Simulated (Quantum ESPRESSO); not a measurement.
Output of a Quantum ESPRESSO run (abridged):

```
     file Fe.pbe-n-rrkjus_psl.1.0.0.UPF: wavefunction(s)  3D renormalized
     Message from routine setup:
     using ibrav=0 with symmetry is DISCOURAGED, use correct ibrav instead
     G-vector sticks info
     --------------------
     sticks:   dense  smooth     PW     G-vecs:    dense   smooth      PW
     Sum         657     429    137               108901    59259   10283

     bravais-lattice index     =            0
     lattice parameter (alat)  =       4.9580  a.u.
     unit-cell volume          =    1074.8427 (a.u.)^3
     number of atoms/cell      =            6
     number of atomic types    =            1
     number of electrons       =        48.00
     number of Kohn-Sham states=           29
     kinetic-energy cutoff     =      55.0000  Ry
     charge density cutoff     =     330.0000  Ry
     scf convergence threshold =      1.0E-10
     mixing beta               =       0.3000
     number of iterations used =            8  plain     mixing
     Exchange-correlation= PBE
                           (   1   4   3   4   0   0   0)

     crystal axes: (cart. coord. in units of alat)
               a(1) = (   1.000000   0.000000   0.000000 )
               a(2) = (  -1.000000   1.000000   0.000000 )
               a(3) = (   0.000000   0.000000   8.819360 )

     reciprocal axes: (cart. coord. in units 2 pi/alat)
               b(1) = (  1.000000  1.000000 -0.000000 )
               b(2) = (  0.000000  1.000000  0.000000 )
               b(3) = (  0.000000 -0.000000  0.113387 )

     ./Fe.pbe-n-rrkjus_psl.1.0.0.UPF
     Pseudo is Ultrasoft + core correction, Zval =  8.0
     Using radial grid of 1191 points,  6 beta functions with:
     Q(r) pseudized with 0 coefficients

     atomic species   valence    mass     pseudopotential
     Fe                8.00    55.84500     Fe( 1.00)

     Starting magnetic structure
     atomic species   magnetization
     Fe              0.500

     16 Sym. Ops., with inversion, found ( 8 have fractional translation)

   Cartesian axes

     site n.     atom                  positions (alat units)
         1        Fe     tau(   1) = (   0.0000000   0.0000000   3.3646830  )
         2        Fe     tau(   2) = (   0.5000000   0.5000000   2.6680505  )
         3        Fe     tau(   3) = (   0.0000000   0.0000000   4.7580096  )
         4        Fe     tau(   4) = (   0.5000000   0.5000000   4.0613507  )
         5        Fe     tau(   5) = (   0.0000000   0.0000000   6.1513098  )
         6        Fe     tau(   6) = (   0.5000000   0.5000000   5.4546773  )

     number of k points=    45  Gaussian smearing, width (Ry)=  0.0147
                       cart. coord. in units 2pi/alat
        k(    1) = (   0.0000000   0.0000000   0.0000000), wk =   0.0034602
        k(    2) = (   0.0000000   0.0588235   0.0000000), wk =   0.0138408
        k(    3) = (   0.0000000   0.1176471   0.0000000), wk =   0.0138408
   [... 42 lines left out ...]

     Dense  grid:   108901 G-vectors     FFT dimensions: (  30,  48, 256)

     Smooth grid:    59259 G-vectors     FFT dimensions: (  24,  36, 216)

     Initial potential from superposition of free atoms

     starting charge      47.9969, renormalised to      48.0000

     negative rho (up, down):  1.434E-04 4.780E-05

     Self-consistent Calculation

     iteration #  1     ecut=    55.00 Ry     beta= 0.30
     Davidson diagonalization with overlap
     ethr =  1.00E-02,  avg # of iterations =  1.9

     negative rho (up, down):  7.564E-05 1.517E-05

     total energy              =    -363.33202629 Ry
     estimated scf accuracy    <       7.58510366 Ry

     total magnetization       =    10.00 Bohr mag/cell
     absolute magnetization    =    10.07 Bohr mag/cell

     iteration #  2     ecut=    55.00 Ry     beta= 0.30
     Davidson diagonalization with overlap
     ethr =  1.00E-02,  avg # of iterations = 11.1

     total energy              =    -349.46543910 Ry
     estimated scf accuracy    <    1161.81047610 Ry

     total magnetization       =     3.45 Bohr mag/cell
     absolute magnetization    =     3.45 Bohr mag/cell

     iteration #  3     ecut=    55.00 Ry     beta= 0.30
     Davidson diagonalization with overlap
     ethr =  1.00E-02,  avg # of iterations =  8.9

     total energy              =    -365.64496385 Ry
     estimated scf accuracy    <     111.61088682 Ry

     total magnetization       =     6.33 Bohr mag/cell
     absolute magnetization    =     6.33 Bohr mag/cell

   [... 63 blocks of this kind left out ...]

     iteration # 67     ecut=    55.00 Ry     beta= 0.30
     Davidson diagonalization with overlap
     ethr =  3.13E-12,  avg # of iterations =  1.7

     negative rho (up, down):  1.435E-04 7.377E-05

     total energy              =    -367.21863433 Ry
     estimated scf accuracy    <          1.5E-09 Ry

     total magnetization       =     6.00 Bohr mag/cell
     absolute magnetization    =    16.18 Bohr mag/cell

     iteration # 68     ecut=    55.00 Ry     beta= 0.30
     Davidson diagonalization with overlap
     ethr =  3.13E-12,  avg # of iterations =  1.5

     negative rho (up, down):  1.435E-04 7.378E-05

     Magnetic moment per site  (integrated on atomic sphere of radius R)
     atom   1 (R=0.409)  charge=  6.6440  magn=  2.4477
     atom   2 (R=0.409)  charge=  6.5167  magn=  2.9306
     atom   3 (R=0.409)  charge=  6.6426  magn= -2.4230
     atom   4 (R=0.409)  charge=  6.6426  magn= -2.4230
     atom   5 (R=0.409)  charge=  6.5167  magn=  2.9306
     atom   6 (R=0.409)  charge=  6.6440  magn=  2.4477

     End of self-consistent calculation

 ------ SPIN UP ------------

          k = 0.0000 0.0000 0.0000 (  7379 PWs)   bands (ev):

    -4.5689  -3.8816  -2.6328  -1.5847  -1.2648  -0.7175  -0.5162  -0.4958
     0.3508   0.4017   1.1307   1.1307   1.1371   1.1371   1.1964   1.2011
     1.5374   1.9273   1.9281   2.0935   2.0935   2.1186   2.1186   2.3166
     2.3179   2.3679   2.4539   2.6019   3.6837

          k = 0.0000 0.0588 0.0000 (  7359 PWs)   bands (ev):

    -4.4876  -3.8030  -2.5612  -1.5226  -1.2115  -0.6745  -0.4886  -0.4691
     0.3710   0.4210   1.0261   1.0430   1.1374   1.1423   1.2592   1.2861
     1.5638   1.8608   1.8665   1.9678   1.9792   2.1326   2.1498   2.2918
     2.2920   2.4787   2.5024   2.6411   3.5886

   [... 43 blocks of this kind left out ...]

 ------ SPIN DOWN ----------

          k = 0.0000 0.0000 0.0000 (  7379 PWs)   bands (ev):

    -4.5864  -3.6857  -2.4974  -1.5104  -0.5526  -0.5063  -0.2718   0.3284
     1.1540   1.1540   1.5565   1.6225   1.8320   1.9753   2.0722   2.0722
     2.3585   2.7075   2.7237   2.7440   3.4239   3.7184   3.7719   3.7719
     3.8434   3.8434   4.1424   4.4720   4.8380

          k = 0.0000 0.0588 0.0000 (  7359 PWs)   bands (ev):

    -4.5048  -3.6088  -2.4253  -1.4508  -0.5016  -0.4777  -0.2151   0.3462
     1.1118   1.1614   1.5900   1.6372   1.7254   1.8856   2.1297   2.1367
     2.3236   2.6787   2.7601   2.7754   3.3592   3.6988   3.7838   3.8199
     3.8432   3.8699   4.1868   4.2920   4.7681

   [... 43 blocks of this kind left out ...]

     the Fermi energy is     3.4762 ev

!    total energy              =    -367.21863433 Ry
     estimated scf accuracy    <          8.2E-11 Ry
     smearing contrib. (-TS)   =      -0.01191927 Ry
     internal energy E=F+TS    =    -367.20671506 Ry

     The total energy is F=E-TS. E is the sum of the following terms:
     one-electron contribution =   -2390.67963051 Ry
     hartree contribution      =    1241.99374918 Ry
     xc contribution           =    -184.69370204 Ry
     ewald contribution        =     966.17286830 Ry

     total magnetization       =     6.00 Bohr mag/cell
     absolute magnetization    =    16.18 Bohr mag/cell

     convergence has been achieved in  68 iterations

     negative rho (up, down):  1.435E-04 7.378E-05

     Forces acting on atoms (cartesian axes, Ry/au):

     atom    1 type  1   force =     0.00000000    0.00000000    0.00409040
     atom    2 type  1   force =     0.00000000    0.00000000    0.00995695
     atom    3 type  1   force =     0.00000000    0.00000000    0.01171618
     atom    4 type  1   force =     0.00000000    0.00000000   -0.01171618
     atom    5 type  1   force =     0.00000000    0.00000000   -0.00995695
     atom    6 type  1   force =     0.00000000    0.00000000   -0.00409040

     Total force =     0.022501     Total SCF correction =     0.000047

     negative rho (up, down):  1.435E-04 7.378E-05
          total   stress  (Ry/bohr**3)                   (kbar)     P=      -67.60
  -0.00060459   0.00000000   0.00000000          -88.94        0.00        0.00
   0.00000000  -0.00060459  -0.00000000            0.00      -88.94       -0.00
   0.00000000  -0.00000000  -0.00016938            0.00       -0.00      -24.92

   JOB DONE.
```

Question: Write an input that gives this output.

Answer: Other spellings and defaults could give the same log, and not every line can be read from it. The input that was run (DFT, PBE, plane waves, PSlibrary ultrasoft (PBE) pseudopotentials):

```fortran
&CONTROL
 calculation = 'scf'
 prefix = 'fe'
 outdir = './tmp'
 pseudo_dir = './'
 tprnfor = .true.
 tstress = .true.
/
&SYSTEM
 ibrav = 0
 nat = 6
 ntyp = 1
 ecutwfc = 55
 ecutrho = 330
 occupations = 'smearing'
 smearing = 'gauss'
 degauss = 0.0147
 nspin = 2
 starting_magnetization(1) = 0.500
/
&ELECTRONS
 conv_thr = 1e-10
 mixing_beta = 0.3
/
ATOMIC_SPECIES
Fe    55.8450  Fe.pbe-n-rrkjus_psl.1.0.0.UPF
CELL_PARAMETERS {bohr}
   4.9579553804     0.0000000000     0.0000000000
  -4.9579553804     4.9579553804     0.0000000000
   0.0000000000     0.0000000000    43.7259948525
ATOMIC_POSITIONS {angstrom}
Fe    0.0000000000    0.0000000000    8.8277067268
Fe    1.3118185000    1.3118185000    6.9999960536
Fe    0.0000000000    0.0000000000   12.4832900448
Fe    1.3118185000    1.3118185000   10.6555099552
Fe    0.0000000000    0.0000000000   16.1388039464
Fe    1.3118185000    1.3118185000   14.3110932732
K_POINTS {automatic}
17 17 1  0 0 0
```

The starting cell comes from a database of computed structures (which also holds hypothetical and non-ambient phases and stackings), without a prior relaxation at this level. The slab is a six-layer (001) slab of fcc iron, not of the bcc phase that is stable at ambient conditions, and its faces are unrelaxed. Its lattice was rescaled in the plane by a random factor within 2.5 % of one. All moments started parallel, but the run ended with the two middle layers opposite to the four outer ones; other magnetic orders were not searched systematically, so this need not be the lowest state.
